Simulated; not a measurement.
# Hypothetical P6_3/mmc GeS2, stacking variants

The reference is GeS2 in the 2H-MoS2 type structure (space group P6_3/mmc, No. 194; a hypothetical phase, not in the database extracts checked; layered, stacked along the Cartesian z axis).

```
GeS2
1.0
    3.42704     0.00000     0.00000
   -1.71352     2.96791     0.00000
    0.00000     0.00000    10.62205
Ge S
2 4
Direct
  0.33333   0.66667   0.25000
  0.66667   0.33333   0.75000
  0.33333   0.66667   0.60592
  0.66667   0.33333   0.10592
  0.66667   0.33333   0.39408
  0.33333   0.66667   0.89408
```

Each stacking is fully relaxed; a/√3 is a third of the long diagonal of a hexagonal layer's cell, and shifts in brackets are in units of the in-plane vectors.

Computed with PBE-D3(BJ)/PAW, scalar-relativistic without spin-orbit coupling.

```tsv
variant	volume per atom	band gap
base	18.01 Å³	zero
one layer a cell, next layer not shifted, start P-6m2	21.20 Å³	0.35 eV
two layers a cell, second turned by 180° and shifted by a/√3 the other way, start P6_3/mmc	17.68 Å³	zero
two layers a cell, second shifted by a/√3 one way, start P-6m2	17.94 Å³	zero
one layer a cell, next layer shifted by a/√3 one way, start R3m	17.89 Å³	zero
```

In the variant with the next layer not shifted, facing sulfur atoms of neighbouring layers moved together into S–S bonds during relaxation, so its volume and gap belong to a bonded network and not to separate layers. No phonon test of stability was made. All final runs are without spin polarisation. The D3 term's C6 switches between coordination references near this geometry, which can add small steps to energies.
